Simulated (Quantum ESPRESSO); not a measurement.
Several settings converged on Ge (Fd-3m, 2 atoms in the cell)

```
Ge
1.0
    0.00000     2.84314     2.84314
    2.84314     0.00000     2.84314
    2.84314     2.84314     0.00000
Ge
2
Direct
  0.00000   0.00000   0.00000
  0.25000   0.25000   0.25000
```

Base method: PBE, PSlibrary ultrasoft (PBE) pseudopotentials (plane waves; Quantum ESPRESSO).

Base settings: ecutwfc = 30 Ry; ecutrho = 180 Ry; occupations = smearing; smearing = fd; degauss = 0.000734986 Ry; potentials = {Ge: Ge.pbe-n-rrkjus_psl.1.0.0.UPF}; K_POINTS = automatic 8 8 8 0 0 0; conv_thr = 1e-10 Ry; mixing_beta = 0.7.

**Zone-centre phonons against the cutoff**

In this ladder: ph.x.tr2_ph = 1e-14; ph.x.fildyn = dyn.G; dynmat.x.fildyn = dyn.G; dynmat.x.asr = simple. Moved along: ecutrho.

The mesh stays at the base's, so the ladder's end is converged at best in this setting alone.

Frequencies are those of the unrelaxed cell, without the LO-TO term of polar crystals. They are well below germanium's real optical frequency: PBE all but closes the gap at Γ, and the Γ-centred 8 × 8 × 8 mesh with its very small smearing gives that point too much weight, which softens the mode. The table shows convergence with the cutoff on this mesh, not a converged frequency.

Only quantities that move along the ladder and can be compared are tabulated.

| ecutwfc | highest zone-centre frequency (cm⁻¹) |
|---|---|
| 15 Ry | 248.6 |
| 18 Ry | 249.6 |
| 21 Ry | 251.9 |
| 26 Ry | 251.9 |
| 30 Ry | 252.1 |
| 36 Ry | 252.2 |
| 45 Ry | 252.3 |

Coarsest ecutwfc that holds the highest zone-centre frequency within 1 cm⁻¹ of the last step, with all finer ones: 21 Ry; the step before is off by 2.7 cm⁻¹.

**The force threshold of a relaxation**

On Ge (R-3m, 2 atoms in the cell): one atom moved by 0.15 angstrom.

In this ladder: calculation = relax; tprnfor = default; tstress = default.

The mesh stays at the base's, so the ladder's end is converged at best in this setting alone.

Only quantities that move along the ladder and can be compared are tabulated.

| forc_conv_thr | largest force left (eV/Å) | relaxation steps |
|---|---|---|
| 0.0078 Ry/bohr | 0.0131 | 3 |
| 0.0039 Ry/bohr | 0.0131 | 3 |
| 0.0019 Ry/bohr | 0.0131 | 3 |
| 0.0012 Ry/bohr | 0.0131 | 3 |
| 0.00078 Ry/bohr | 0.0131 | 3 |
| 0.00039 Ry/bohr | 0.0131 | 3 |
| 0.00019 Ry/bohr | 0.0028 | 4 |
| 7.8e-05 Ry/bohr | 0.0028 | 4 |
| 3.9e-05 Ry/bohr | 0.0001 | 5 |

Coarsest forc_conv_thr that holds the largest force left within 0.01 eV/Å of the last step, with all finer ones: 0.00019 Ry/bohr; the step before is off by 0.013 eV/Å.

On the base run: the starting cell has typed, rounded lattice constants, without a prior relaxation at this level. Its lattice was rescaled by up to half a per cent.
